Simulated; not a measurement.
We look at the formation energy of ZnO (wurtzite, P6₃mc) from the elements. Reaction: Zn (hcp) + 1/2 O2 (gas) → ZnO (wurtzite). Negative: the products are lower in energy. The value is per atom of the solid.

ZnO (wurtzite, P6₃mc), 4 atoms in the cell, strained: lattice held at the given values, k-point mesh 11×11×6 on the run's own vectors.
```
CELL_PARAMETERS angstrom
      3.23735     0.00000     0.00000
     -1.61867     2.80363     0.00000
      0.00000     0.00000     5.22206
ATOMIC_POSITIONS crystal
  Zn 0.66667 0.33333 0.50059
  Zn 0.33333 0.66667 0.00059
  O  0.66667 0.33333 0.87972
  O  0.33333 0.66667 0.37972
```

Zn (hcp, P6₃/mmc), 2 atoms in the cell, k-point mesh 30×30×12 on the run's own vectors. Conventional cell: a = b = 2.6470 Å, c = 5.0248 Å, α = β = 90.00°, γ = 120.00°.

An isolated O2 molecule (triplet) in a box of 11 × 11 × 13 Å.

All numbers come from an electronic-structure code, plane waves with PAW, its PAW set soft_1, cutoff 420 eV, 500 eV for r2SCAN. The structures are at rest with PBE, within the held lattices; other levels are single points on them. HSE06 runs on coarser k-point meshes, mended by the PBE difference between the two meshes. Some cells are metallic or hold partly filled levels, where a hybrid on a coarse mesh is less sure. Neutral cells; Fermi-Dirac smearing of at most 0.10 eV in the solids, energies taken to zero width. The lattices are those relaxed with PBE or held as stated, so at other levels the solids can be strained, which adds to the spread. A dispersion term (D3(BJ), or D4 for r2SCAN) was computed beside these levels and is taken off wherever the name lacks it. Space groups of crystals are read within 0.01 Å. Static lattices, no vibrational contributions.

Problem. Predict the value from r2SCAN.

Solution. -1.64 eV/atom, for Zn (hcp) + 1/2 O2 (gas) → ZnO (wurtzite).

Problem. How does the value move with the functional?

Solution. 
```json
[
 {"Level": "HSE06", "value (eV/atom)": "-1.55", "less r2SCAN": "0.09"}
]
```

The levels shown span 0.09 eV/atom, from r2SCAN (-1.64) to HSE06 (-1.55).
